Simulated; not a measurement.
BeS, response to strain

The parent structure is BeS in the zinc blende structure (space group F-43m, No. 216; a = 4.838 Å). Axes: x, y, z lie along the cube axes.

Strains are applied to the cell and any free atomic positions relax.

Level of theory: PBEsol, no spin-orbit coupling.

Notes on the quantities. energy relative to the base: free energy F.

| case | volume per atom | energy relative to the base | band gap |
|---|---|---|---|
| base | 14.16 Å³ | 0 meV/atom | 2.91 eV |
| uniaxial strain ε_zz = −2.50 % | 13.80 Å³ | (withheld) | (withheld) |
| uniaxial strain ε_zz = −2.00 % | 13.87 Å³ | +2.9 meV/atom | 2.68 eV |
| uniaxial strain ε_zz = −1.50 % | 13.94 Å³ | +1.6 meV/atom | 2.74 eV |
| uniaxial strain ε_zz = −1.00 % | 14.01 Å³ | +0.7 meV/atom | 2.80 eV |
| uniaxial strain ε_zz = −0.50 % | 14.08 Å³ | +0.2 meV/atom | 2.85 eV |
| uniaxial strain ε_zz = +0.50 % | 14.23 Å³ | +0.2 meV/atom | 2.90 eV |
| uniaxial strain ε_zz = +1.00 % | 14.30 Å³ | +0.7 meV/atom | 2.89 eV |
| uniaxial strain ε_zz = +1.50 % | 14.37 Å³ | +1.6 meV/atom | 2.88 eV |
| uniaxial strain ε_zz = +2.00 % | 14.44 Å³ | +2.8 meV/atom | 2.87 eV |

Question: What belongs in the blanks?

Answer: 
- uniaxial strain ε_zz = −2.50 %, energy relative to the base: +4.5 meV/atom
- uniaxial strain ε_zz = −2.50 %, band gap: 2.63 eV

No phonon test of stability was made.
